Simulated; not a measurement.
The parent structure is InAs in the zinc blende structure (space group F-43m, No. 216).

```
CELL_PARAMETERS angstrom
      0.00000     3.09316     3.09316
      3.09316     0.00000     3.09316
      3.09316     3.09316     0.00000
ATOMIC_POSITIONS crystal
  As 0.75000 0.75000 0.75000
  In 0.00000 0.00000 0.00000
```

Cartesian axes are those of the cell as printed.

Computed with PBE, PAW, 420 eV (no SOC).

Strains are applied to the cell and any free atomic positions relax; under biaxial strain the out-of-plane vector relaxes too; under stress the whole cell relaxes.

One change was made to it. Results:

The energy grows by 9.9 meV/atom; the shortest interatomic distance decreases by 0.0103 Å (2.679 Å → 2.668 Å).

What was done to the base?
A. isotropic strain +2.81 %
B. biaxial strain +0.70 %, plane normal [110], relaxed out of plane
C. tensor shear ε_xy = +0.96 %
D. biaxial strain +0.56 %, plane normal [001], relaxed out of plane
E. uniaxial stress, 2 GPa compression along z

E, uniaxial stress, 2 GPa compression along z. For comparison, the energy relative to the base in the other runs: tensor shear ε_xy = +0.96 % gives +1.1 meV/atom; biaxial strain +0.56 %, plane normal [001], relaxed out of plane gives +0.4 meV/atom; biaxial strain +0.70 %, plane normal [110], relaxed out of plane gives +0.9 meV/atom; isotropic strain +2.81 % gives +29 meV/atom.

A biaxial case was relaxed in a doubled cell and then solved in the primitive one. The mesh was chosen for an insulator and is coarse for the gapless case. Beyond what the load breaks, stability against distortions was not tested. All final runs are without spin polarisation.
